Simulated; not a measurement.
CaS (Fm-3m), PBEsol, rigid bands: N_c = 2.59e19 cm⁻³ at 300 K and an electron conductivity mass of 0.408 mₑ.

Question: For 1e17 electrons per cm³ at 300 K, place the Fermi level, estimate the Seebeck coefficient of a parabolic band with constant τ, and give mobility and conductivity for τ = 20 fs.

Answer: The level lies k_BT ln(N_c/n) = 0.144 eV below the conduction-band minimum. S ≈ −(k_B/e)[ln(N_c/n) + 5/2] = -694 μV/K, against -695 μV/K from the full bands (mean over directions). μ = eτ/m = 86.2 cm²/(V·s) and σ = neμ = 1.38 S/cm. τ is assumed, not computed.

Band transport and this doping are assumed; polarons and phonon drag are left out. Spin-orbit coupling is left out.
